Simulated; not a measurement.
BP, alloy series

Start from BP in the zinc blende structure (space group F-43m, No. 216; a = 4.537 Å).

The other end (x = 1) is AlP in the zinc blende structure (space group F-43m, No. 216): 20.56 Å³/atom, gap 1.93 eV.

Al replaces a fraction x of B; each row is one arrangement (x, atoms in the cell, starting space group or random), fully relaxed.

All numbers come from r2SCAN/PAW, spin-orbit coupling left out.

| Al fraction x | volume per atom (Å³/atom) |
|---|---|
| 0 | 11.671 |
| 0.25 (P-43m, 8 atoms) | 13.851 |
| 0.25 (I-42m, 8 atoms) | 13.722 |
| 0.5 (R3m, 4 atoms) | ? |
| 0.75 (Pmm2, 8 atoms) | 18.149 |
| 0.75 (I-42m, 8 atoms) | 18.055 |
| 1 | 20.555 |

Fit V(x) = (1 − x) V(0) + x V(1) − b x(1 − x) with the ends held (b = 0 is Vegard's rule) to the rows shown and predict the withheld row.

Least squares on the printed values gives b = 0.90 Å³/atom, against 16.113 Å³/atom from the straight line alone (largest residual 0.128 Å³/atom); this predicts 15.888 Å³/atom, and the run gives 16.047 Å³/atom, 0.159 higher.

Each cell is one ordered arrangement of few atoms, which overstates ordering effects compared with a random alloy. Stability against distortions was not tested.
